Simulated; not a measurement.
**Response to strain in BeS**

Consider BeS in the zinc blende structure (space group F-43m, No. 216; a = 4.838 Å). Axes: x, y, z lie along the cube axes.

Strains are applied to the cell and any free atomic positions relax; under biaxial strain the out-of-plane vector relaxes too.

Level of theory: PBEsol, PAW, cutoff 420 eV, no SOC.

Candidates:
(a) biaxial strain +1.25 %, plane normal [111], relaxed out of plane
(b) biaxial strain +0.83 %, plane normal [111], relaxed out of plane
(c) biaxial strain +0.42 %, plane normal [111], relaxed out of plane
(d) biaxial strain +2.08 %, plane normal [111], relaxed out of plane

Problem. Order them by out-of-plane strain, highest first.

Solution. (c) biaxial strain +0.42 %, plane normal [111], relaxed out of plane (-0.17 %), (b) biaxial strain +0.83 %, plane normal [111], relaxed out of plane (-0.33 %), (a) biaxial strain +1.25 %, plane normal [111], relaxed out of plane (-0.50 %), (d) biaxial strain +2.08 %, plane normal [111], relaxed out of plane (-0.82 %)

Stability against distortions was not tested.
